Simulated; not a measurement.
**RhSi with two functionals, tensor shear ε_yz = −3.90 %**

The parent structure is RhSi (space group P2_13, No. 198; a = 4.718 Å; a cell from a computed database, its experimental status unchecked). Axes: x, y, z lie along the cube axes.

(Cell as relaxed with PBE.)

Levels (PAW, earlier PAW set): PBE (420 eV, no SOC); PBEsol (420 eV, no SOC).

Each level relaxes its own structure.

```tsv
base	PBE	PBEsol
volume per atom	13.13 Å³	12.75 Å³
lattice parameter a	471.8 pm	467.3 pm
band gap	zero	zero
```

Now apply this change: a pure shear with ε_yz = ε_zy = -0.0390, atoms relaxed at fixed cell.

| quantity | PBE | PBEsol |
|---|---|---|
| largest internal atomic displacement | 0.023 Å | ? |
| energy relative to the base (free energy F) | +23 meV/atom | ? |
| shortest interatomic distance | 244.4 pm | ? |
| pressure (mean of the normal stresses, compression positive) | 1.0 GPa | ? |
| band gap | zero | ? |

What does PBEsol give?


- largest internal atomic displacement, PBEsol: 0.022 Å
- energy relative to the base (free energy F), PBEsol: +25 meV/atom
- shortest interatomic distance, PBEsol: 242.3 pm
- pressure (mean of the normal stresses, compression positive), PBEsol: 1.0 GPa
- band gap, PBEsol: zero

PBE's energy relative to the base lies 1.5 meV/atom below PBEsol's; PBE's shortest interatomic distance lies 2.1 pm above PBEsol's (0.9 %); the two agree on the pressure and band gap. Neither level is exact; PBEsol is the comparison here, not a measurement.

Without a gap, meshes like the base's 10×10×10 leave anisotropic stresses uncertain by several tenths of a GPa, and small strain energies with them. The cells carry an imposed strain or load. Whether these cells are dynamically stable was not tested. All final runs are without spin polarisation.
